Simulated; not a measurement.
**Zone-centre phonon calculation of a sheet of CuTe (2 atoms in the cell) at several settings**

```
CELL_PARAMETERS angstrom
      4.08013     0.00000     0.00000
     -2.04006     3.53350     0.00000
      0.00000     0.00000    14.00000
ATOMIC_POSITIONS crystal
  Cu 0.66667 0.33333 0.50000
  Te 0.33333 0.66667 0.50000
```

Base: PBE, harder PAW files (source: dft). Its settings: basis.ecutwfc = 700 eV; kpoints.mp_grid.grid = 9 9 1; hamiltonian.xc = pbe; hamiltonian.pseudopotentials = {kind: paw, source: dft}; scf.occupations.method = methfessel_paxton; scf.occupations.width = 0.2 eV.

Each line gives the change from the base single point and the result:

- kpoints.mp_grid.grid: 9 9 1 → 6 6 1; phonons.method: default → dfpt: zone-centre frequencies (cm⁻¹; negative means imaginary) -39, 0, 0, 0, 284, 284.
- scf.convergence.dr2_threshold: default (1e-07 eV) → 0.0001 eV; phonons.method: default → dfpt: zone-centre frequencies (cm⁻¹; negative means imaginary) -73, 0, 0, 0, 301, 301.

The starting cell was generated: these elements placed on a structure prototype, without a prior relaxation; it need not be a known phase or ordering of this composition. Its lattice was rescaled in the plane by a random factor within 2.5 % of one. Spin polarisation is off; with an odd number of electrons in the cell that forces a metal, and a magnetic state may lie lower.

The two phonon runs differ in both k-mesh (6 6 1 against 9 9 1) and SCF threshold (1e-11 eV, the phonon run's default, against 0.0001 eV), so the difference between their frequencies can't be put down to either setting alone. Neither set is shown to be converged with the k-mesh.

Frequencies belong to this unrelaxed cell.

Left out of this page: 1 run of the series outside the window shown, repeating another row's setting, or not comparable.

Keys are those of the program.
